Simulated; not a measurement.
A bare Ru wire along [11-20], 43 atoms a period, relaxed period 2.687 Å, atoms relaxed at each strain.

```tsv
strain	energy (meV a period)	axial force (nN)
-0.015	+210.9	-17.16
+0.015	+190.3	+14.73
```

All values below come from PBE (plane waves to 420 eV, PAW). Mesh 1×1×24. No spin polarisation, so a magnetic state wasn't tested. Isolated but for its images some 11 Å away. An idealised model, cut from the bulk lattice. Only distortions within the start's symmetry and period were free. Buckling under compression is shut out by symmetry and the short period. Energies are free energies at a Fermi–Dirac width of 0.05 eV, from the unstrained cell.

Largest distance between nuclei across the axis 16.2 Å.

Q: Work out the axial stiffness dF/dε in two ways, and what it means for a modulus.

A: From the forces: (+14.73 − (-17.16))/0.030 = 1063 nN. From the energies: (E₊ + E₋)/(ε² c) = 0.4012 eV/(0.015² × 2.687 Å) = 663.6 eV/Å = 1063 nN. The two agree to within 1 %. A modulus needs an area, which is a convention at this size: a disc as wide as the nuclei (16.2 Å) gives 516 GPa, one 2.5 Å wider 387 GPa.
